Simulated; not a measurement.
The reference is TaN (space group P-6m2, No. 187).

```cif
data_NTa
_chemical_formula_sum 'Ta1 N1'
_space_group_name_H-M_alt 'P 1'
_space_group_IT_number 1
_cell_length_a 2.95007
_cell_length_b 2.95007
_cell_length_c 2.89773
_cell_angle_alpha 90.000
_cell_angle_beta 90.000
_cell_angle_gamma 120.000
loop_
_space_group_symop_operation_xyz
  'x, y, z'
loop_
_atom_site_label
_atom_site_type_symbol
_atom_site_fract_x
_atom_site_fract_y
_atom_site_fract_z
_atom_site_occupancy
Ta1 Ta 0.00000 0.00000 0.50000 1
N1 N 0.66667 0.33333 0.00000 1
```

Method: PBE/PAW, no SOC, earlier PAW set.

One change was made to it. Results:

| quantity | base | after |
|---|---|---|
| density | 14.82 g/cm³ | 16.94 g/cm³ |
| c/a ratio | 0.982 | 0.991 |

Which of these changes matches the shifts?
(A) pressure 30 GPa
(B) pressure 60 GPa
(C) pressure 9 GPa

B, pressure 60 GPa. For comparison, the density in the other runs: pressure 9 GPa gives 15.20 g/cm³; pressure 30 GPa gives 15.99 g/cm³.

The mesh was chosen for an insulator and is coarse for the gapless case. Load acts through the strain it causes; cell and atoms are relaxed under it. Stability against distortions was not tested. No other phases were tried under pressure. The final runs are not spin-polarised. This is not the structure that TaN has at room temperature and ambient pressure.
